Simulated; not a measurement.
```
CELL_PARAMETERS angstrom
      3.66429     0.00000     0.00000
     -1.83214     3.17337     0.00000
      0.00000     0.00000    32.29000
ATOMIC_POSITIONS crystal
  S  0.66667 0.33333 0.26235
  Sn 0.00000 0.00000 0.30850
  S  0.33333 0.66667 0.40704
  Y  0.00000 0.00000 0.45206
  Y  0.66667 0.33333 0.55018
  Y  0.00000 0.00000 0.63608
  Y  0.66667 0.33333 0.72042
```

Calculation: PBE+D3(BJ) (plane waves to 420 eV, PAW). Spin–orbit coupling and spin polarisation are left out, also for the torn sheet alone, whose nearly detached S layer could carry a moment. Its k-point mesh 15×15×1, Fermi–Dirac width 0.05 eV. A dipole correction is on.

Problem. Name the layers and their stacking, and give its binding and band alignment.

Solution. Y-slab (1×1) on SnS2 (1×1), started at antiparallel, shifted by (1/3,2/3) (SnS2 octahedral (1T) at the start; facing atoms over hollows or bridges; layers strained to one cell); the local minimum reached from a spacing of 2.9 Å, and another start can end elsewhere. The layers have reacted: the upper S layer has left the Sn and bonded to the Y, so this is no longer an intact SnS2 sheet on a metal.
* **step of the vacuum level across the stack (top less bottom)**: -3.00 eV
* **in-plane strain of Y-slab against the same thin slab relaxed alone**: +3.4 %
* **interaction energy of the frozen layers (against the torn sheet and the metal, each held as in the stack, so not the binding of an intact sheet)**: -519.1 meV/Å²
* **interaction energy without the D3 term at this geometry**: -488.6 meV/Å²
* **work functions of the lower and upper faces**: 6.25 and 3.25 eV
* **estimate of the barrier from a rigid shift of the sheet's edges**: withheld, since binding this strong or this close can mix the sheet's bands with the metal's
* **work function of the Y-slab alone, frozen as in the stack, on the face that meets the sheet**: 3.38 eV
* **electron barrier by the Schottky–Mott rule**: not defined, since the torn sheet alone has no gap in this run without spin polarisation
